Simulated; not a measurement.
Time series of an NVE run of composition TiAl, cell Ti24Al24, first heated far above this temperature, then brought to it [in the run: it was liquid; density 3.20 g/cm³]. The numbers are results of PBE (plane waves, PAW), not measurements. Free energies are counted from the first row's. On the run's last frame a denser k-mesh moved the forces by 0.036 eV/Å rms, the static pressure by 0.02 GPa and the free energy by -4 meV/atom, which is about how far such values are converged.

```csv
t (fs),F − F0 (eV),E_kin (eV),P (GPa)
0.0,0.000,12.613,-1.09
96.0,-0.080,12.691,-0.50
192.0,-1.557,14.169,-0.16
288.0,-1.241,13.855,-0.60
384.0,1.214,11.401,-0.21
480.0,-0.566,13.174,-0.43
576.0,0.591,12.021,-0.65
672.0,0.722,11.890,0.08
768.0,-0.480,13.093,-1.02
864.0,-1.351,13.963,-1.05
960.0,0.257,12.353,-1.51
1056.0,0.665,11.945,0.26
1152.0,1.232,11.380,-0.48
1248.0,-0.247,12.855,-1.30
1344.0,1.058,11.555,-0.92
1440.0,-0.022,12.635,-0.54
1536.0,0.405,12.205,0.57
1632.0,-1.232,13.844,-0.50
1728.0,-0.863,13.472,-0.47
1824.0,-0.515,13.124,0.47
1920.0,0.119,12.494,0.32
2016.0,-3.351,15.962,-1.33
2112.0,-2.440,15.049,-1.33
2208.0,-0.457,13.070,-1.06
2304.0,0.392,12.221,0.96
2400.0,-0.734,13.345,-0.19
2496.0,-0.039,12.649,-0.57
2592.0,-0.739,13.351,-0.07
2688.0,0.573,12.049,-0.73
2784.0,0.165,12.442,-0.46
2880.0,0.216,12.397,0.10
2976.0,1.671,10.943,-0.46
3072.0,0.786,11.830,0.60
3168.0,0.391,12.218,-1.31
3264.0,-0.763,13.375,-0.79
3360.0,-0.683,13.300,-0.60
3456.0,-4.115,16.721,-1.76
3552.0,-0.220,12.828,0.58
3648.0,-0.710,13.323,-0.93
3744.0,0.475,12.136,-0.65
3840.0,-1.758,14.367,-0.52
3936.0,0.285,12.332,-0.91
4032.0,-0.389,13.003,-0.48
4128.0,1.398,11.218,0.30
4224.0,0.298,12.309,-1.06
4320.0,-0.347,12.958,-1.61
4416.0,-1.617,14.229,-1.24
4512.0,-1.075,13.682,-0.88
4608.0,-0.263,12.873,-0.26
4704.0,-1.794,14.399,-0.64
4800.0,-3.990,16.594,-1.71
4896.0,-0.684,13.295,-0.73
4992.0,-0.460,13.072,-1.41
5088.0,-0.348,12.959,-0.56
5184.0,0.915,11.698,-1.85
5280.0,-0.345,12.957,-0.48
5376.0,-0.342,12.956,-0.11
5472.0,0.807,11.805,-0.20
5568.0,-0.469,13.080,-0.45
5664.0,-3.229,15.836,-2.31
5760.0,-1.809,14.421,-2.08
5856.0,-1.334,13.945,-1.35
5952.0,-0.482,13.089,-0.63
6048.0,-0.314,12.924,-0.83
6144.0,1.471,11.143,0.47
6240.0,-0.823,13.436,-0.94
6336.0,2.611,10.005,0.12
6432.0,-0.424,13.035,-1.13
6528.0,0.487,12.127,-0.89
```

Question: Estimate the mean temperature and pressure of the run and judge its energy conservation.

Answer: With 3N − 3 = 141 degrees of freedom, T = 2⟨E_kin⟩/((3N − 3)k_B) = 2132 ± 22 K over all steps; mean pressure -0.64 ± 0.09 GPa; F + E_kin drifts by 0.00 meV/atom per ps, negligible against the kinetic energy.
